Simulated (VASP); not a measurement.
# TiC: shear stress against shear

TiC (rock salt, Fm-3m, 9.904 Å³/atom and stress up to 0.17 GPa in the relaxed cell, cube axes along x, y and z) under an engineering shear γ in the xy plane. PBEsol in VASP (plane waves, PAW), 600 eV, 18×18×18 Γ-centred mesh, Methfessel-Paxton smearing 0.10 eV; ions are relaxed, or left where forces stay under 0.02 eV/Å, within the symmetry of each cell. Stress is positive for a compressed cell.

Here s stands for strain and y for shear stress.

| strain (%) | shear stress (GPa) |
|---|---|
| 0.00 | 0.00 |
| 0.50 | -0.83 |
| 1.00 | -1.66 |
| 1.50 | -2.50 |
| 3.00 | ? |

**Question.** Fit y against s with a straight line, and predict the withheld value at s = 3.00.

**Answer.** Means: s 0.75000, y -1.248. About the means, the sum of products is -2.0825 and the sum of squares of s is 1.2500; the slope is their ratio. Least squares gives y = 0.002 - 1.6660·s. Residuals (row less fit): -0.002, 0.001, 0.004, -0.003; standard error 0.004 (degrees of freedom: 2). The slope gives the elastic constant C44 = about 170 GPa. At the withheld row, y = 0.002 - 1.6660 × 3.0 = -4.996 GPa. The calculation gives -5.08 GPa, 0.084 GPa below the prediction (1.7 % of the range of y in the table). The row lies outside the fitted rows, so this is an extrapolation. The scatter of the fitted rows lies at the last printed digit.

A polynomial of degree 3 through the 6 other runs of the series gives -5.08 there, so most of the miss is curvature that the fit leaves out. In a metal these values are sensitive to mesh and smearing; energies are taken to zero smearing, stresses follow the free energy. The runs aren't spin-polarised. Rows are the converged runs of the series near zero and its far end; series whose fitted rows scatter by over a few per cent of the range, as at a crossing or softening among them, aren't shown in this form, nor equations of state whose B0' disagrees with the runs' pressures. Most that stay on the fit to the last digits aren't either.
